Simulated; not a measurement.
Take TiC in the rock salt structure (space group Fm-3m, No. 225; a = 4.328 Å; relaxed with 0.1 eV smearing) as the base. Axes: x, y, z lie along the cube axes.

The values are results of Kohn–Sham DFT with the r2SCAN functional, run with PAW and 500 eV plane waves, no SOC, not measurements.

Strains are applied to the cell and any free atomic positions relax.

One change was made to it. Results:

The shortest interatomic distance is still 2.164 Å; the band gap is still zero; the energy rises by 18 meV/atom.

Question: What was done to the base?
A) isotropic strain +3.02 %
B) uniaxial strain ε_xx = +3.52 %
C) isotropic strain −1.19 %

Answer: B, uniaxial strain ε_xx = +3.52 %. For comparison, the energy relative to the base in the other runs: isotropic strain −1.19 % gives +11 meV/atom; isotropic strain +3.02 % gives +62 meV/atom.

Stability against distortions was not tested. All final runs are without spin polarisation.
